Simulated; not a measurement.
**BiOF (space group P4/nmm, No. 129)**

```cif
data_Bi2F2O2
_chemical_formula_sum 'Bi2 O2 F2'
_space_group_name_H-M_alt 'P 1'
_space_group_IT_number 1
_cell_length_a 3.73665
_cell_length_b 3.73665
_cell_length_c 6.16274
_cell_angle_alpha 90.000
_cell_angle_beta 90.000
_cell_angle_gamma 90.000
loop_
_space_group_symop_operation_xyz
  'x, y, z'
loop_
_atom_site_label
_atom_site_type_symbol
_atom_site_fract_x
_atom_site_fract_y
_atom_site_fract_z
_atom_site_occupancy
Bi1 Bi 0.00000 0.50000 0.78984 1
Bi2 Bi 0.50000 0.00000 0.21016 1
O1 O 0.00000 0.00000 0.00000 1
O2 O 0.50000 0.50000 0.00000 1
F1 F 0.50000 0.00000 0.64945 1
F2 F 0.00000 0.50000 0.35055 1
```

Level of theory: plane-wave PAW DFT at the PBEsol level (unnamed code 420 eV), no spin-orbit coupling. Γ-centred 9×9×6 mesh, Fermi–Dirac width 0.05 eV.

```yaml
volume_per_atom: 14.34 Å³
density: 9.42 g/cm³
band_gap: 3.17 eV, direct at Z
electron_mass: 0.89 mₑ along k, 0.41 mₑ across
total_energy: -4534.488 eV/atom (σ→0; compares only within this code and set-up)
```

With Bi present, leaving out spin-orbit coupling can change the band edges. Masses are band curvatures over ±0.01 Å⁻¹ around the edge. Along k means along the line from Γ to the band edge. No phonon test of stability was made.
